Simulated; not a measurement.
**ZnCu, response to strain**

The reference is ZnCu in the CsCl type structure (space group Pm-3m, No. 221; a = 2.908 Å; relaxed with 0.1 eV smearing). Axes: x, y, z lie along the cube axes.

Strains are applied to the cell and any free atomic positions relax; under biaxial strain the out-of-plane vector relaxes too.

The values are results of PBEsol (plane waves to 420 eV, PAW, no spin-orbit coupling), not measurements.

Candidates:
(a) biaxial strain −1.25 %, plane normal [111], relaxed out of plane
(b) biaxial strain −0.42 %, plane normal [111], relaxed out of plane
(c) biaxial strain −2.50 %, plane normal [111], relaxed out of plane
(d) biaxial strain +1.67 %, plane normal [111], relaxed out of plane
(e) biaxial strain +2.50 %, plane normal [111], relaxed out of plane

**Question.** Order them by out-of-plane strain, lowest first.

**Answer.** (e) biaxial strain +2.50 %, plane normal [111], relaxed out of plane (-1.11 %), (d) biaxial strain +1.67 %, plane normal [111], relaxed out of plane (-0.77 %), (b) biaxial strain −0.42 %, plane normal [111], relaxed out of plane (+0.23 %), (a) biaxial strain −1.25 %, plane normal [111], relaxed out of plane (+0.72 %), (c) biaxial strain −2.50 %, plane normal [111], relaxed out of plane (+1.58 %)

No phonon test of stability was made. The final runs are not spin-polarised.

The program is a quantum-chemistry and plane-wave code.
